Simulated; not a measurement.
The reference is KCl in the CsCl type structure (space group Pm-3m, No. 221; a = 3.7374 Å; a model cell).

Computed with PBEsol (plane waves to 420 eV, PAW, without spin-orbit coupling).

Before the change:

| Item | Result |
|---|---|
| Lattice parameter a | 3.737 Å |
| Smallest direct gap | 5.18 eV |

The change: a hydrostatic pressure of 2.1 GPa.

Q: How does this affect the lattice parameter a, mean gap deformation potential ΔEg/Δln V (Eg being the indirect fundamental gap, from M to Γ) and smallest direct gap?

A: The lattice parameter a decreases by 0.096 Å to 3.641 Å; the mean gap deformation potential ΔEg/Δln V amounts to -4.8 eV; the smallest direct gap rises by 0.392 eV to 5.58 eV.

Load acts through the strain it causes; cell and atoms are relaxed under it. Whether these cells are dynamically stable was not tested. This is not the structure that KCl has at room temperature and ambient pressure.

The program is an electronic-structure code.
